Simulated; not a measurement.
Data:

```
Al2CdS4
1.0
   -2.76063     2.76063     5.03881
    2.76063    -2.76063     5.03881
    2.76063     2.76063    -5.03881
Al Cd S
2 1 4
Cartesian
  0.00000   0.00000   5.03881
  2.76063   0.00000   2.51941
  0.00000   0.00000   0.00000
  4.02339   1.48433   1.37683
 -1.26276   1.27630   6.41564
  1.48433   1.49787  -1.37683
  1.27630   1.26276   3.66199
```

No spin polarisation.

All numbers come from PBEsol, spin-orbit coupling left out. k-mesh 9×9×9 (Γ-centred); smearing 0.05 eV (Fermi–Dirac).

**Question.** Predict the band gap.

**Answer.** 2.84 eV.

**Question.** What stress (xx, yy, zz, yz, xz, xy; compression positive) does the calculation give?

**Answer.** (0.26, 0.26, 0.42, 0.00, 0.00, 0.00) GPa.

**Question.** Estimate the electron mass.

**Answer.** 0.39 mₑ along z, 0.23 mₑ across (at Γ).

The cells carry an imposed strain or load. Masses are band curvatures over ±0.01 Å⁻¹ around the edge. Stability against distortions was not tested. The cell was made from Al₂CdS₄ (space group I-4, No. 82) by this change: uniaxial strain ε_zz = −0.75 %.
